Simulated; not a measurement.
# Na2S, response to strain

Consider Na2S in the anti-fluorite structure (space group Fm-3m, No. 225; a = 6.501 Å). Axes: x, y, z lie along the cube axes.

Strains are applied to the cell and any free atomic positions relax.

Level of theory: PBEsol (PAW; 420 eV plane waves; scalar-relativistic without spin-orbit coupling).

Notes on the quantities. pressure: mean of the normal stresses, compression positive; energy relative to the base: free energy F.

```tsv
case	pressure	shortest interatomic distance	energy relative to the base	band gap
base	0.01 GPa	2.815 Å	0 meV/atom	2.43 eV
uniaxial strain ε_zz = −3.00 %	0.95 GPa	2.787 Å	+3.7 meV/atom	2.49 eV
uniaxial strain ε_zz = −1.50 %	0.46 GPa	2.801 Å	+0.9 meV/atom	2.46 eV
uniaxial strain ε_zz = −1.00 %	0.31 GPa	2.806 Å	+0.4 meV/atom	2.45 eV
uniaxial strain ε_zz = −0.50 %	0.15 GPa	2.811 Å	+0.1 meV/atom	2.44 eV
uniaxial strain ε_zz = +0.50 %	-0.14 GPa	2.820 Å	+0.1 meV/atom	2.41 eV
uniaxial strain ε_zz = +1.00 %	-0.28 GPa	2.825 Å	+0.4 meV/atom	2.39 eV
uniaxial strain ε_zz = +2.00 %	-0.56 GPa	2.834 Å	+1.5 meV/atom	2.35 eV
uniaxial strain ε_zz = +2.50 %	-0.69 GPa	2.839 Å	+2.4 meV/atom	2.33 eV
uniaxial strain ε_zz = +3.00 %	-0.82 GPa	2.844 Å	+3.5 meV/atom	2.31 eV
```

Whether these cells are dynamically stable was not tested.
